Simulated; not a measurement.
For CdTe (model structure, within 0.1 Å of P6₂22, No. 180, 6 atoms in the cell), LDA (plane waves, PAW) gives:

| Item | Result |
|---|---|
| bulk modulus B0 | 51.8 GPa |
| cohesive energy | 2.69 eV/atom |
| band gap | 0.07 eV |

Question: What does PBE (PAW) give for the same quantities?

Answer: 
- bulk modulus: 38.9 GPa (drops by 25 %)
- cohesive energy: 1.94 eV/atom (shrinks by 0.75 eV/atom)
- band gap: 0.02 eV (decreases by 0.05 eV)

Changes are worked out from the printed values.

Unless a cell is named, each level is at its own relaxed cell (LDA 29.24, PBE 32.26 Å³/atom).

Levels without +SOC leave out spin–orbit coupling, which shifts energies and cells of such heavy elements.

Spin–orbit coupling is included only where a level's name says +SOC; with heavier elements it mostly lowers gaps and can invert bands. Density-functional gaps are differences of (generalised) Kohn–Sham levels.

Caveats: the bulk modulus is −V dP/dV from two relaxed cells at ±2 % in volume (LDA, PBE). The program's density-functional and Hartree–Fock values are scalar-relativistic unless marked +SOC, with PAW data made under PBE.

A model structure was made by putting elements into a prototype or built by hand; it is no filed structure, need not be a known phase, and can be a saddle point held by its symmetry.
